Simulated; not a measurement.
## Li2O: thickness series

Start from Li2O in the anti-fluorite structure (space group Fm-3m, No. 225; a = 4.5727 Å). Axes: x, y, z lie along the cube axes.

Free-standing slabs (3 atom(s) a layer) normal to [111] with 15 Å of vacuum; in-plane cell held at bulk.

All numbers come from Kohn–Sham DFT with the r2SCAN functional, run with PAW and 500 eV plane waves, no spin-orbit coupling.

```csv
change,shortest interatomic distance,change of the spacing d12 from its bulk value of 0.660 Å,band gap,change of the spacing d23 from its bulk value of 0.660 Å
base,1.980 Å,–,5.77 eV,–
1 layer,1.970 Å,-4.8 %,3.07 eV,–
2 layers,1.968 Å,-5.7 %,3.35 eV,+0.7 %
3 layers,1.968 Å,-5.7 %,3.42 eV,+0.7 %
4 layers,1.968 Å,-5.7 %,3.44 eV,+0.8 %
5 layers,1.968 Å,-5.7 %,3.45 eV,+0.8 %
6 layers,1.968 Å,-5.7 %,3.45 eV,+0.8 %
```

Stability against distortions was not tested.
